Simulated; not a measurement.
A (0001) superlattice of 6 layers of CdS and 6 of ZnTe (both in the wurtzite type), in-plane lattice that of ZnTe; the cell holds Cd6S6Zn6Te6 (ZnTe held in this type, which need not be the stable form). The layers are 19.8 Å (CdS) and 21.5 Å (ZnTe) thick, and the averaged potential energy of an electron has a slope of +2.2 MV/cm × e in CdS.

The numbers are results of PBE (plane waves to 420 eV, PAW), not measurements. Scalar-relativistic, without spin–orbit coupling. Its k-point mesh 6×6×1, Fermi–Dirac width 0.01 eV.

Question: What slope would periodicity ask of ZnTe if the potential steps at the two interfaces cancelled, and what drop builds up across CdS?

Answer: The potential must return over a period, so the slope in ZnTe is −(+2.2) × 19.8 / 21.5 = -2.0 MV/cm × e if the steps at the two interfaces cancel; the supercell shows -0.8, so the steps don't cancel here: the two interfaces differ, one joining S to Zn and the other Te to Cd. The drop across CdS is 0.44 eV.
